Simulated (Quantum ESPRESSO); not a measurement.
## Relaxation of cell and atoms of ZnPd (P4/mmm, 2 atoms in the cell) at several settings

```xyz
2
Lattice="2.8991 0.0000 0.0000 0.0000 2.8991 0.0000 0.0000 0.0000 3.3460" Properties=species:S:1:pos:R:3 pbc="T T T"
Zn     1.4496     1.4496     1.6730
Pd     0.0000     0.0000     0.0000
```

Base: PBEsol, GBRV 1.5 ultrasoft (PBESOL) pseudopotentials (Quantum ESPRESSO). Its settings: ecutwfc = 50 Ry; ecutrho = 400 Ry; occupations = smearing; smearing = methfessel-paxton; degauss = 0.019992 Ry; potentials = {Zn: zn_pbesol_v1.uspp.F.UPF, Pd: pd_pbesol_v1.4.uspp.F.UPF}; K_POINTS = automatic 9 9 8 0 0 0; conv_thr = 1e-10 Ry; mixing_beta = 0.7. Starting volume 14.06 Å³ per atom.

Each line gives the change from the base single point and the result:

- calculation: scf → vc-relax; tprnfor: true → default; tstress: true → default; press: default → 100 kbar: pressure 9.73 GPa; final cell a = b = 2.824 Å, c = 3.262 Å, α = β = γ = 90.00°; final volume per atom 13.01 Å³; relaxation steps 3; free energy against the base single point 17.7 meV/atom.
- calculation: scf → vc-relax; tprnfor: true → default; tstress: true → default; ecutwfc: 50 Ry → 30 Ry; ecutrho: 400 Ry → 240 Ry: pressure -42.85 GPa; final cell a = 2.7800 Å, b = 2.7800 Å, c = 3.2029 Å, α = 90.00°, β = 90.00°, γ = 90.00°; final volume per atom 12.38 Å³; relaxation steps 4; free energy against the base single point 646.5 meV/atom.
- calculation: scf → vc-relax; tprnfor: true → default; tstress: true → default; ecutwfc: 50 Ry → 70 Ry; ecutrho: 400 Ry → 560 Ry: pressure 0.00 GPa; final cell a = 2.8681 Å, b = 2.8681 Å, c = 3.3295 Å, α = 90.00°, β = 90.00°, γ = 90.00°; final volume per atom 13.69 Å³; relaxation steps 6; free energy against the base single point -14.1 meV/atom.

The starting cell comes from a database of published, mostly measured structures (it also holds non-ambient and calculated ones), without a prior relaxation at this level. Spin polarisation is off.

The final pressure and free energy come from a single point with the plane waves rebuilt for the relaxed cell. At 30 Ry the basis is far too small: the relaxation, which keeps its starting set of plane waves, ends in a cell that is still at -42.85 GPa once the set is rebuilt, so that cell and volume are artefacts of the cutoff. The free energies at 30 and 70 Ry are set against a base at 50 Ry, so they contain the change of cutoff as well as the relaxation.
